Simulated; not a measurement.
Consider Co in the hcp (Mg type) structure (space group P6_3/mmc, No. 194; a = 2.456 Å, c = 3.972 Å; ferromagnetic; relaxed with 0.1 eV smearing). Axes: x lies along a and z along c of the hexagonal cell.

Calculations: PBEsol (PAW, without spin-orbit coupling).

Perturbation: uniaxial strain ε_yy = +5.80 %, all other strain components held at zero, atoms relaxed at fixed cell.

### Question
Predict the stress tensor and what it implies for the stiffness.

### Answer
Stress of the strained cell less that of the base (GPa, compression positive):
```
   -8.7     0.0     0.0
    0.0   -18.9     0.0
    0.0     0.0    -6.8
```

Then −Δσ_ii/ε with ε = 0.0580 gives secant stiffness values (nonlinear terms included at this strain): C22 ≈ 326 GPa, C12 ≈ 150 GPa and C23 ≈ 117 GPa.

As a check, the harmonic strain energy −½ V₀ Δσ:ε is 36 meV/atom; the computed energy rise is 39 meV/atom.

The ferromagnetic order that was run is that of real hcp Co. Stability against distortions was not tested.
